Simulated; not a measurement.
Consider KF in the rock salt structure (space group Fm-3m, No. 225; a = 5.421 Å). Axes: x, y, z lie along the cube axes.

The values are results of PBE (plane waves to 420 eV, PAW, no SOC), not measurements.

Base values:

The electron mass is 0.55 mₑ (at Γ) and the band gap comes out as 5.96 eV.

One thing is altered: biaxial strain +1.00 %, plane normal [001], relaxed out of plane (Cartesian); in-plane vectors clamped, the third vector and the atoms free.

**Question.** What happens to the electron mass, out-of-plane strain and band gap?

**Answer.** The electron mass is still 0.55 mₑ (at Γ); the out-of-plane strain comes out as -0.48 %; the band gap shrinks by 0.09 eV to 5.87 eV.

Effective masses come from finite differences of ±0.01 Å⁻¹. Stability against distortions was not tested.

The program is an electronic-structure code.
